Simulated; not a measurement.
**GeSb2Te4 (R-3m, No. 166, hypothetical stacking, 7 atoms in the primitive cell; start mp-1224370): lattice parameter c by level of theory**

No measured value is used here. c is that of the hexagonal cell. In this structure Sb layers lie next to each other, unlike in the known layered GeSb2Te4, which is built of Te–Sb–Te–Ge–Te–Sb–Te blocks, so these values aren't to be set against that phase's c.

```csv
level (code),value (Å)
PBE,39.435
PBEsol,38.783
PBE-D3(BJ),38.843
r²SCAN+rVV10,39.029
```

PBE, PBEsol, PBE-D3(BJ), r²SCAN+rVV10: the relaxation could not lower the start's symmetry, so the cell can be a saddle point above a distorted one. PBE-D3(BJ): a distance lies near a switch of the dispersion term, which can move the cell. Cutoffs differ between the levels. The program's density-functional and Hartree–Fock values are scalar-relativistic unless marked +SOC, with PAW data made under PBE.

A start named mp-… is a Materials Project structure, which need not be a measured phase.

The program is a first-principles code.
